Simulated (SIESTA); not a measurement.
A worked fit of the energy against the mesh, with one run withheld: BP (R3m, 2 atoms in the cell)

```xyz
2
Lattice="0.0000 2.2814 2.2814 2.2814 0.0000 2.2814 2.2814 2.2814 0.0000" Properties=species:S:1:pos:R:3 pbc="T T T"
B      0.0289     0.0289     0.0289
P      1.1407     1.1407     1.1407
```

Level of theory: GGA PBE, numerical atomic orbitals DZP, PseudoDojo PBE standard norm-conserving potentials (rewritten from UPF to PSML) run with SIESTA.

Base settings: XC.functional = GGA; XC.authors = PBE; potentials = PseudoDojo PBE standard; PAO.BasisSize = DZP; PAO.EnergyShift = 0.005 Ry; MeshCutoff = 400 Ry; kgrid.MonkhorstPack = 4 4 4; OccupationFunction = FD; ElectronicTemperature = 580.23 K; MaxSCFIterations = 150.

The last step of the ladder, which sets the zero, is kgrid.MonkhorstPack = 27 27 27.

The starting cell has typed, rounded lattice constants, without a prior relaxation at this level. Its lattice was rescaled by up to half a per cent. One atom was moved a little off its site on purpose. Values carry the incompleteness of an atom-centred basis. Forces in the cell shown exceed 1 eV/Å.

In a gapped crystal the sum over the mesh converges exponentially with the size of the supercell that the mesh stands for: ln(ΔF) = a + b·N.

| kgrid.MonkhorstPack | divisions along the first axis | F less the last step's (meV/atom) | ln of it |
|---|---|---|---|
| 5 5 5 | 5 | 26.69 | 3.284 |
| 6 6 6 | 6 | ? | ? |
| 7 7 7 | 7 | 3.14 | 1.144 |
| 8 8 8 | 8 | 1.13 | 0.122 |
| 9 9 9 | 9 | 0.43 | -0.844 |

Task: Fit the line to the 4 rows given and predict the withheld one.

Result: Means: x̄ = 7.2500, ȳ = 0.92650. Σ(x − x̄)(y − ȳ) = -9.061 and Σ(x − x̄)² = 8.750, so b = -1.035 and a = ȳ − b·x̄ = 8.4302; each further division cuts the miss by a factor of 2.8. The largest residual of the fitted rows is 0.041. At x = 6 the line gives 2.220, that is 9.21 meV/atom. The run gave 8.90 meV/atom, a miss of 0.31 meV/atom (3 %). The table is a window of a longer ladder. The rows were chosen because the form fits them, the withheld one included, so this shows the method and is no test of the form.

Left out of this page: 12 runs of the series outside the window shown, repeating another row's setting, or not comparable.
